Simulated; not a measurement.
```
CELL_PARAMETERS angstrom
      3.93647     0.00000     0.00000
      0.00000     3.93647     0.00000
      0.00000     0.00000    40.93109
ATOMIC_POSITIONS crystal
  La 0.00000 0.00000 0.99647
  O  0.50000 0.50000 0.98103
  Sc 0.50000 0.50000 0.04631
  O  0.50000 0.00000 0.03107
  O  0.00000 0.50000 0.03107
  La 0.00000 0.00000 0.11458
  O  0.50000 0.50000 0.09447
  Sc 0.50000 0.50000 0.16414
  O  0.50000 0.00000 0.14896
  O  0.00000 0.50000 0.14896
  La 0.00000 0.00000 0.23237
  O  0.50000 0.50000 0.21227
  Sc 0.50000 0.50000 0.28193
  O  0.50000 0.00000 0.26675
  O  0.00000 0.50000 0.26675
  La 0.00000 0.00000 0.35015
  O  0.50000 0.50000 0.33006
  Sc 0.50000 0.50000 0.39971
  O  0.50000 0.00000 0.38454
  O  0.00000 0.50000 0.38454
  La 0.00000 0.00000 0.46795
  O  0.50000 0.50000 0.44785
  Sc 0.50000 0.50000 0.51751
  O  0.50000 0.00000 0.50233
  O  0.00000 0.50000 0.50233
  La 0.00000 0.00000 0.58572
  O  0.50000 0.50000 0.56564
  Sc 0.50000 0.50000 0.63571
  O  0.50000 0.00000 0.62023
  O  0.00000 0.50000 0.62023
  K  0.00000 0.00000 0.68535
  O  0.50000 0.50000 0.68390
  Nb 0.50000 0.50000 0.73462
  O  0.50000 0.00000 0.73339
  O  0.00000 0.50000 0.73339
  K  0.00000 0.00000 0.78383
  O  0.50000 0.50000 0.78309
  Nb 0.50000 0.50000 0.83428
  O  0.50000 0.00000 0.83298
  O  0.00000 0.50000 0.83298
  K  0.00000 0.00000 0.88331
  O  0.50000 0.50000 0.88257
  Nb 0.50000 0.50000 0.93426
  O  0.50000 0.00000 0.93389
  O  0.00000 0.50000 0.93389
```

All values below come from PBE (plane waves to 420 eV, PAW). Scalar-relativistic, without spin–orbit coupling; the runs are not spin-polarised. The cell above was relaxed with a k-point mesh of 9×9×1 and a Fermi–Dirac width of 0.05 eV; the strains come from separate bulk runs.

Q: This cell holds two materials in layers. Name them, and give the strain that the bulk of each takes when held on this in-plane lattice.

A: A (001) superlattice of 6 unit cells of LaScO3 and 3 of KNbO3 (both in the cubic perovskite type), in-plane lattice that of SrTiO3; the cell holds La6O27Sc6K3Nb3 (LaScO3 and KNbO3 held in this type, which need not be the stable form; untilted, as the cell's symmetry holds it, where a distortion can lie lower; ending in P4mm with a mean c/a of 1.16, so no longer cubic).
* **strain of bulk LaScO3 held on this lattice, in plane and along the normal**: -3.30 %, then +1.70 % (the LaScO3 layers in the cell above are polar, with Sc and La shifted against the oxygens, and are stretched far more along the normal than this bulk)
* **strain of bulk KNbO3 held on this lattice, in plane and along the normal**: -2.23 %, then +0.92 % (bulk held without polar shifts; polar KNbO3, which compression in plane favours, would be longer along the normal)
